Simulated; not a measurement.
Consider CsSnI$_{3}$ in the cubic perovskite structure (space group Pm-3m, No. 221; a = 6.271 Å). Axes: x, y, z lie along the cube axes.

All numbers come from plane-wave PAW DFT at the PBE level (unnamed code 420 eV), no spin-orbit coupling, earlier PAW set.

Base values:

The band gap is 0.45 eV and the hole mass is 0.048 mₑ (at R).

Now apply this change: a pure shear with ε_yz = ε_zy = -0.0115; the atoms relax in the strained cell.

Question: Predict the new band gap, hole mass, energy relative to the base and stress.

Answer: The band gap shrinks by 0.02 eV, from 0.45 eV to 0.43 eV; the hole mass stays 0.048 mₑ (at R); the energy grows by 0.4 meV/atom; the stress (xx, yy, zz, yz, xz, xy; compression positive) amounts to (0.11, 0.11, 0.11, 0.10, 0.00, 0.00) GPa.

Spin-orbit coupling, missing from the scalar runs, can matter with I. Effective masses come from finite differences of ±0.01 Å⁻¹. Whether these cells are dynamically stable was not tested. Many cubic perovskites are stable only at high temperature; tilts and polar distortions were not tested.
